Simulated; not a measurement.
Start of a relaxation of wurtzite ZnO (1 1 0) on silicon (0 0 1) (film strained to the substrate, started from cuts of the bulks and a machine-learned relaxation; slabs Si24 and Zn14O14, which can lie off the formulas), prepared with a machine-learned potential:

```yaml
crystal:
  lattice:
    - [5.47000, 0.00000, 0.01588]
    - [0.00000, 5.47000, 0.04741]
    - [0.08706, 2.08264, 29.22485]
  atoms:
    - { symbol: Si, position: [0.01871, 0.00926, 0.08164] }
    - { symbol: Si, position: [0.53168, 0.52514, 0.07921] }
    - { symbol: Si, position: [0.35671, 0.19912, 0.04339] }
    - { symbol: Si, position: [0.69239, 0.90119, 0.03496] }
    - { symbol: Si, position: [0.51106, 0.96749, 0.17417] }
    - { symbol: Si, position: [0.01252, 0.46691, 0.17550] }
    - { symbol: Si, position: [0.77088, 0.24565, 0.12777] }
    - { symbol: Si, position: [0.26117, 0.73149, 0.12771] }
    - { symbol: Si, position: [0.00485, 0.92280, 0.26846] }
    - { symbol: Si, position: [0.50486, 0.42219, 0.26844] }
    - { symbol: Si, position: [0.25815, 0.19278, 0.22161] }
    - { symbol: Si, position: [0.75599, 0.69534, 0.22161] }
    - { symbol: Si, position: [0.50351, 0.87715, 0.36209] }
    - { symbol: Si, position: [0.00086, 0.37954, 0.36212] }
    - { symbol: Si, position: [0.75239, 0.15061, 0.31529] }
    - { symbol: Si, position: [0.25209, 0.65004, 0.31527] }
    - { symbol: Si, position: [0.00871, 0.84286, 0.45590] }
    - { symbol: Si, position: [0.49421, 0.32972, 0.45586] }
    - { symbol: Si, position: [0.25120, 0.10823, 0.40802] }
    - { symbol: Si, position: [0.75159, 0.60721, 0.40942] }
    - { symbol: Si, position: [0.59654, 0.70397, 0.54270] }
    - { symbol: Si, position: [0.90892, 0.39164, 0.54085] }
    - { symbol: Si, position: [0.75016, 0.06646, 0.50232] }
    - { symbol: Si, position: [0.25275, 0.56786, 0.50266] }
    - { symbol: Zn, position: [0.68701, 0.77785, 0.62503] }
    - { symbol: Zn, position: [0.40530, 0.27805, 0.63166] }
    - { symbol: O, position: [0.71450, 0.12527, 0.62744] }
    - { symbol: O, position: [0.36754, 0.62301, 0.62610] }
    - { symbol: Zn, position: [0.20476, 0.74156, 0.67968] }
    - { symbol: Zn, position: [0.87452, 0.23988, 0.68121] }
    - { symbol: O, position: [0.21419, 0.10718, 0.68283] }
    - { symbol: O, position: [0.86424, 0.60911, 0.68056] }
    - { symbol: Zn, position: [0.70713, 0.71535, 0.73724] }
    - { symbol: Zn, position: [0.37121, 0.21551, 0.73942] }
    - { symbol: O, position: [0.71225, 0.08363, 0.73952] }
    - { symbol: O, position: [0.36555, 0.58471, 0.73744] }
    - { symbol: Zn, position: [0.20498, 0.69043, 0.79357] }
    - { symbol: Zn, position: [0.86565, 0.18675, 0.79657] }
    - { symbol: O, position: [0.20753, 0.05840, 0.79602] }
    - { symbol: O, position: [0.86388, 0.55680, 0.79454] }
    - { symbol: Zn, position: [0.70115, 0.66033, 0.85091] }
    - { symbol: Zn, position: [0.36424, 0.16578, 0.85280] }
    - { symbol: O, position: [0.70455, 0.02770, 0.85439] }
    - { symbol: O, position: [0.36043, 0.53388, 0.85023] }
    - { symbol: Zn, position: [0.19473, 0.64272, 0.90684] }
    - { symbol: Zn, position: [0.85176, 0.12491, 0.91307] }
    - { symbol: O, position: [0.19645, 0.00954, 0.90867] }
    - { symbol: O, position: [0.85897, 0.49191, 0.90704] }
    - { symbol: Zn, position: [0.68140, 0.59322, 0.96094] }
    - { symbol: Zn, position: [0.29414, 0.13663, 0.96748] }
    - { symbol: O, position: [0.77219, 0.91572, 0.97780] }
    - { symbol: O, position: [0.35456, 0.48826, 0.95985] }
```

Calculation: PBE (plane waves to 420 eV, PAW). Scalar-relativistic, without spin–orbit coupling; the runs are not spin-polarised. Its k-point mesh 4×4×1, Fermi–Dirac width 0.05 eV.

Held fixed: cell quantities a, b, gamma; free forces relaxed under 0.04 eV/Å.

Problem. What does it relax into, and how much energy is released?

Solution. The energy falls by 2.480 eV, and the end has space group P1.

```yaml
crystal:
  lattice:
    - [5.46779, -0.00192, -0.15613]
    - [-0.00278, 5.46759, -0.16915]
    - [-0.83210, 0.92651, 29.01144]
  atoms:
    - { symbol: Si, position: [0.10090, 0.96648, 0.09108] }
    - { symbol: Si, position: [0.59429, 0.46007, 0.08645] }
    - { symbol: Si, position: [0.42017, 0.11015, 0.04546] }
    - { symbol: Si, position: [0.75370, 0.81178, 0.04722] }
    - { symbol: Si, position: [0.62863, 0.96131, 0.18091] }
    - { symbol: Si, position: [0.12750, 0.46379, 0.18628] }
    - { symbol: Si, position: [0.86960, 0.22920, 0.13643] }
    - { symbol: Si, position: [0.35506, 0.69863, 0.13632] }
    - { symbol: Si, position: [0.15993, 0.96481, 0.27810] }
    - { symbol: Si, position: [0.65509, 0.46162, 0.27743] }
    - { symbol: Si, position: [0.39626, 0.20728, 0.23006] }
    - { symbol: Si, position: [0.89005, 0.71914, 0.23113] }
    - { symbol: Si, position: [0.69306, 0.95982, 0.37174] }
    - { symbol: Si, position: [0.18144, 0.46724, 0.37247] }
    - { symbol: Si, position: [0.92345, 0.21616, 0.32467] }
    - { symbol: Si, position: [0.42172, 0.71143, 0.32515] }
    - { symbol: Si, position: [0.22921, 0.97424, 0.46685] }
    - { symbol: Si, position: [0.70050, 0.45720, 0.46593] }
    - { symbol: Si, position: [0.45094, 0.21244, 0.41643] }
    - { symbol: Si, position: [0.95325, 0.71523, 0.42198] }
    - { symbol: Si, position: [0.84365, 0.88021, 0.55669] }
    - { symbol: Si, position: [0.13406, 0.56040, 0.55457] }
    - { symbol: Si, position: [0.97680, 0.21638, 0.51181] }
    - { symbol: Si, position: [0.48246, 0.71429, 0.51553] }
    - { symbol: Zn, position: [0.54017, 0.68792, 0.61640] }
    - { symbol: Zn, position: [0.11533, 0.10857, 0.61578] }
    - { symbol: O, position: [0.45292, 0.02286, 0.62226] }
    - { symbol: O, position: [0.18948, 0.49471, 0.61205] }
    - { symbol: Zn, position: [0.03022, 0.65395, 0.67051] }
    - { symbol: Zn, position: [0.66098, 0.15595, 0.67172] }
    - { symbol: O, position: [0.00012, 0.01756, 0.67765] }
    - { symbol: O, position: [0.69123, 0.52173, 0.67046] }
    - { symbol: Zn, position: [0.54660, 0.65855, 0.72772] }
    - { symbol: Zn, position: [0.19837, 0.15605, 0.73052] }
    - { symbol: O, position: [0.53706, 0.02382, 0.73150] }
    - { symbol: O, position: [0.20629, 0.52458, 0.72711] }
    - { symbol: Zn, position: [0.06601, 0.66002, 0.78448] }
    - { symbol: Zn, position: [0.72709, 0.15844, 0.78488] }
    - { symbol: O, position: [0.06763, 0.02805, 0.78961] }
    - { symbol: O, position: [0.72542, 0.52585, 0.78440] }
    - { symbol: Zn, position: [0.58099, 0.65693, 0.84094] }
    - { symbol: Zn, position: [0.25492, 0.16518, 0.84536] }
    - { symbol: O, position: [0.58968, 0.02501, 0.84440] }
    - { symbol: O, position: [0.24234, 0.52931, 0.84093] }
    - { symbol: Zn, position: [0.10883, 0.66279, 0.90061] }
    - { symbol: Zn, position: [0.80679, 0.17916, 0.89018] }
    - { symbol: O, position: [0.11826, 0.02691, 0.90524] }
    - { symbol: O, position: [0.76933, 0.52645, 0.89671] }
    - { symbol: Zn, position: [0.60910, 0.60749, 0.95590] }
    - { symbol: Zn, position: [0.26204, 0.15576, 0.96730] }
    - { symbol: O, position: [0.83091, 0.77685, 0.99338] }
    - { symbol: O, position: [0.29688, 0.48899, 0.94714] }
```
